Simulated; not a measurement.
A structure of (ZnS)8/(CdS)6 wurtzite (0001) superlattice on ZnS (ZnS held in this type, which need not be the stable form) off equilibrium:

```xyz
28
Lattice="3.8449 0.0000 0.0000 -1.9225 3.3298 0.0000 0.0000 0.0000 46.9420" Properties=species:S:1:pos:R:3 pbc="T T T"
Zn     0.0000     2.2199     0.0000
S      0.0000     2.2199     2.3704
Zn     1.9225     1.1099     3.1521
S      1.9225     1.1099     5.5224
Zn     0.0000     2.2199     6.3041
S      0.0000     2.2199     8.6745
Zn     1.9225     1.1099     9.4562
S      1.9225     1.1099    11.8266
Zn     0.0000     2.2199    12.6083
S      0.0000     2.2199    14.9787
Zn     1.9225     1.1099    15.7604
S      1.9225     1.1099    18.1307
Zn     0.0000     2.2199    18.9124
S      0.0000     2.2199    21.2828
Zn     1.9225     1.1099    22.0645
S      1.9225     1.1099    24.4349
Cd     0.0000     2.2199    25.3329
S      0.0000     2.2199    28.0558
Cd     1.9225     1.1099    28.9538
S      1.9225     1.1099    31.6767
Cd     0.0000     2.2199    32.5747
S      0.0000     2.2199    35.2976
Cd     1.9225     1.1099    36.1956
S      1.9225     1.1099    38.9185
Cd     0.0000     2.2199    39.8165
S      0.0000     2.2199    42.5394
Cd     1.9225     1.1099    43.4374
S      1.9225     1.1099    46.1603
```

The numbers are results of PBE (plane waves to 420 eV, PAW), not measurements. Spin–orbit coupling is left out. Its k-point mesh 9×9×1, Fermi–Dirac width 0.01 eV.

Question: What forces act on the atoms (eV/Å, in the order given), and what is the pressure?

Answer: 
```csv
atom,Fx,Fy,Fz
Zn1,0.000,0.000,-0.144
S2,0.000,0.000,0.144
Zn3,0.000,0.000,-0.141
S4,0.000,0.000,0.138
Zn5,0.000,0.000,-0.138
S6,0.000,0.000,0.138
Zn7,0.000,0.000,-0.138
S8,0.000,0.000,0.137
Zn9,0.000,0.000,-0.137
S10,0.000,0.000,0.137
Zn11,0.000,0.000,-0.137
S12,0.000,0.000,0.137
Zn13,0.000,0.000,-0.137
S14,0.000,0.000,0.148
Zn15,0.000,0.000,-0.121
S16,0.000,0.000,-0.858
Cd17,0.000,0.000,1.386
S18,0.000,0.000,-1.400
Cd19,0.000,0.000,1.393
S20,0.000,0.000,-1.390
Cd21,0.000,0.000,1.389
S22,0.000,0.000,-1.388
Cd23,0.000,0.000,1.388
S24,0.000,0.000,-1.387
Cd25,0.000,0.000,1.389
S26,0.000,0.000,-1.399
Cd27,0.000,0.000,1.385
S28,0.000,0.000,-0.394
```

Pressure: 4.77 GPa.
